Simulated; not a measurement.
Start from PbI₂ in the CdI2 type structure (space group P-3m1, No. 164; a = 4.439 Å, c = 6.741 Å; layered). Axes: x lies along a and z along c of the hexagonal cell.

Levels (PAW): PBEsol-D3(BJ) (420 eV, no SOC); r2SCAN (500 eV, without spin-orbit coupling).

Its gap is 1.92 eV with PBEsol-D3(BJ) and 2.42 eV with r2SCAN.

Modification: uniaxial stress, 1 GPa compression along z; all other stress components relax to zero.

With PBEsol-D3(BJ) the gap becomes 1.82 eV.

If the r2SCAN correction stayed the same, what would the r2SCAN gap be, and what does the r2SCAN run give?

A rigid correction of +0.50 eV gives 2.32 eV. The r2SCAN run gives 2.29 eV, so the two effects roughly add.

Single points use the geometry relaxed with PBEsol-D3(BJ). Spin-orbit coupling, missing from the scalar runs, can matter with I and Pb. Load acts through the strain it causes; cell and atoms are relaxed under it. Stability under load was not tested beyond the relaxation.
